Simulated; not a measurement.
**By hand: formation energy of the neutral V_Si in SiC (3C, zinc blende, F-43m)**

Subject: the formation energy of the neutral V_Si in SiC (3C, zinc blende, F-43m). Reaction: 108 SiC (3C, zinc blende) → cell A + Si (diamond).

A: a supercell of 216 sites of SiC (3C, zinc blende, F-43m) with one empty Si site amid 4 C; spin state with PBE: moments up on 3 and down on 1 atoms, net moment 2.0 μB a cell.

Method: PAW, neutral cells at 0 K with nuclei at rest, on structures from PBE. The program runs with its default PAW set. Other levels take these structures. The lattices are those relaxed with PBE, so at other levels the solids can be strained, which adds to the spread. Larger cells are relaxed from a start prepared with the learned potential CHGNet, on a coarser mesh till forces fall under 0.03 eV/Å, which some starts already meet. A dispersion term (D3(BJ), or D4 for r2SCAN) was computed beside these levels and is taken off wherever the name lacks it. The PAW files were made for PBE and serve at the other functionals too. Space groups of crystals are read within 0.01 Å. Spin states are those reached from the starting moments, not proven ground states. Mesh and cell size may move defect energies by 0.1 eV or more. The value holds for the reservoirs listed; other chemical potentials shift it.

Total energies of the cells in eV, at zero smearing width. They compare only within one column; the weights balance every element.

```
cell                   atoms  weight        r2SCAN     r2SCAN+D4
---------------------  -----  ------  ------------  ------------
A: SiC:V_Si              215      +1  -95617.03594  -95643.07097
Si (diamond)               2    +1/2   -1278.13039   -1278.36436
SiC (3C, zinc blende)    216      −1  -96263.66895  -96289.93763
```

r2SCAN: (-95617.03594) + 1/2 × (-1278.13039) − (-96263.66895) = 7.568 eV.

r2SCAN+D4: (-95643.07097) + 1/2 × (-1278.36436) − (-96289.93763) = 7.684 eV.
